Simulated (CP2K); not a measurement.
A short convergence ladder for InSe (C2/m, 4 atoms in the cell)

```
CELL_PARAMETERS angstrom
      6.20895     0.00000     0.00000
      4.83548     3.89477     0.00000
     -1.63327    -0.57596     4.79521
ATOMIC_POSITIONS crystal
  In 0.11180 0.11180 0.95316
  In 0.88820 0.88820 0.04684
  Se 0.33907 0.33907 0.33104
  Se 0.66093 0.66093 0.66896
```

Base method: LDA (Pade form), GPW, DZVP-MOLOPT-SR-GTH basis, GTH-PADE potentials (GTH_POTENTIALS) in CP2K.

Base settings: CUTOFF = 500 Ry; REL_CUTOFF = 40 Ry; KPOINTS/SCHEME = MONKHORST-PACK 3 3 3; XC_FUNCTIONAL = PADE; In/BASIS_SET = DZVP-MOLOPT-SR-GTH; In/POTENTIAL = GTH-PADE-q13; Se/BASIS_SET = DZVP-MOLOPT-SR-GTH; Se/POTENTIAL = GTH-PADE-q6; METHOD = GPW; EPS_DEFAULT = 1e-10.

Core times come from one kind of shared machine, to one figure; runs under 30 s give none.

**The size of a vacancy's supercell**

On InSe (C2/m, 4 atoms in the cell), and larger cells.

In this ladder: SMEAR/METHOD = FERMI_DIRAC; ELECTRONIC_TEMPERATURE = 580.23 K.

Steps: 1 x 1 x 1 supercell, one In atom taken out, nothing relaxed; 2 x 1 x 1 supercell, one In atom taken out, nothing relaxed; then 2 x 2 x 1. The mesh goes from 3 to 2 points along each doubled axis, which samples that axis somewhat more densely than in the small cell, so the changes mix the effects of size and mesh. All runs are without spin polarisation, though a cell that lacks one In atom has an odd number of electrons.

Only quantities that move along the ladder and can be compared are tabulated.

```tsv
atoms	energy of the cell with the vacancy less the whole one (holds the removed atom on the program's zero: only its change counts) (eV)	core time / last (rough)
4	1537.544	0.3
8	1537.618	0.7
16	1537.872	1
```

Smallest size that holds the energy of the cell with the vacancy less the whole one (holds the removed atom on the program's zero: only its change counts) within 0.1 eV: not settled: the last two steps still differ by 0.25 eV, over half the tolerance, so the ladder does not show it.

On the base run: the starting cell comes from a database of computed structures (which also holds hypothetical and non-ambient phases and stackings), without a prior relaxation at this level. Its lattice was rescaled by up to half a per cent. Values carry the incompleteness of an atom-centred basis.

Left out of this page: 1 run of the series failed or unconverged.
